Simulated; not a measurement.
BeSe under load (space group R3m), PBEsol with spin-orbit coupling, rigid bands. Condition of this run: uniaxial stress along [111] of -1 GPa (compression positive) (the target of the relaxation). Band gap 2.31 eV, N_c = 1.86e19 cm⁻³ and N_v = 1.36e19 cm⁻³ at 300 K, conductivity masses of 0.351 mₑ (electrons) and 0.566 mₑ (holes). Take k_BT = 0.02585 eV.

Q: A film of it is 2 nm thick. Estimate the confinement energies in an infinite well.

A: ħ²π²/(2m t²) = 0.376 eV·nm²/(m/mₑ × t²) gives 268 meV for electrons and 166 meV for holes, so the gap would widen to about 2.74 eV. Finite barriers and nonparabolic bands lower this, and with several valleys or bands the heaviest mass along the normal sets the lowest level, not this average.

Q: What thermal injection velocity √(2k_BT/πm) limits a ballistic channel?

A: 9.08e6 cm/s for electrons and 7.15e6 cm/s for holes, a ratio of √(m_h/m_e) = 1.27, for dilute carriers.

Q: What built-in voltage has an abrupt junction with N_A = 1e16 and N_D = 1e17 cm⁻³, all dopants ionised?

A: V_bi = E_g/e − (k_BT/e) ln(N_c N_v/(N_A N_D)) = 2.31 − 0.02585 × 12.44 = 1.99 V, for the computed gap.

Rigid bands with the computed gap; masses take one relaxation time for all states.
